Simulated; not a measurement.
```
CELL_PARAMETERS angstrom
      5.64300     0.00000    -0.00056
      0.00000     9.27929     0.00000
     -0.00046     0.00000    10.04006
ATOMIC_POSITIONS crystal
  Ti 0.57712 0.37642 0.15199
  Ti 0.57595 0.37823 0.64175
  Ti 0.57240 0.86492 0.13936
  Sn 0.57576 0.87142 0.64856
  Ti 0.92180 0.38137 0.39954
  Ti 0.91335 0.37878 0.89484
  Sn 0.92253 0.87131 0.39544
  Ti 0.93733 0.87854 0.89717
  Ti 0.43733 0.12146 0.39717
  Sn 0.42253 0.12869 0.89544
  Ti 0.41335 0.62122 0.39484
  Ti 0.42180 0.61863 0.89954
  Sn 0.07576 0.12858 0.14856
  Ti 0.07240 0.13508 0.63936
  Ti 0.07595 0.62177 0.14175
  Ti 0.07712 0.62358 0.65199
  O  0.87250 0.49148 0.06275
  O  0.87022 0.48884 0.56601
  O  0.85762 0.98216 0.05529
  O  0.86623 0.99515 0.56560
  O  0.62630 0.49223 0.31576
  O  0.62599 0.48582 0.81471
  O  0.63774 0.99275 0.30850
  O  0.65077 0.98466 0.81594
  O  0.15077 0.01534 0.31594
  O  0.13774 0.00725 0.80850
  O  0.12599 0.51418 0.31471
  O  0.12630 0.50777 0.81576
  O  0.36623 0.00485 0.06560
  O  0.35762 0.01784 0.55529
  O  0.37022 0.51116 0.06601
  O  0.37250 0.50852 0.56275
  O  0.37091 0.24479 0.23400
  O  0.37030 0.24282 0.72205
  O  0.37147 0.73967 0.23391
  O  0.35609 0.72819 0.73924
  O  0.13169 0.24622 0.97711
  O  0.12216 0.24519 0.48286
  O  0.12801 0.73633 0.98243
  O  0.14576 0.73302 0.49122
  O  0.64576 0.26698 0.99122
  O  0.62801 0.26367 0.48243
  O  0.62216 0.75481 0.98286
  O  0.63169 0.75378 0.47711
  O  0.85609 0.27181 0.23924
  O  0.87147 0.26033 0.73391
  O  0.87030 0.75718 0.22205
  O  0.87091 0.75521 0.73400
```

Level of theory: PBE (plane waves to 420 eV, PAW). No spin–orbit coupling; the runs are not spin-polarised. Its k-point mesh 4×2×2, Fermi–Dirac width 0.01 eV.

Problem. Give the composition and order of this alloy cell, and its volume, bond lengths and gap.

Solution. A hypothetical 48-atom cell of (Ti,Sn)O2, started in the polar orthorhombic (Pca2_1) structure and not in rutile, the stable form of both TiO2 and SnO2 at ambient conditions; site fractions Ti 0.750, Sn 0.250, short-range order 0.00 in the first shell of the mixed sites (0 is random, a negative value favours unlike neighbours), space group Pc at the end.
The volume per atom is 10.95 Å³. The O–Ti bonds comes out as 1.997 Å on average, from 1.846 to 2.285 (72) and the O–Sn bonds comes out as 2.083 Å on average, from 2.020 to 2.168 (24). The check of the structure type is not passed: over a tenth of the atoms count other neighbours than the ideal type within 1.2 times their shortest bond (scaled by covalent radii), so no mixing enthalpy is given. The PBE gap over the mesh and listed points off it is 2.56 eV.
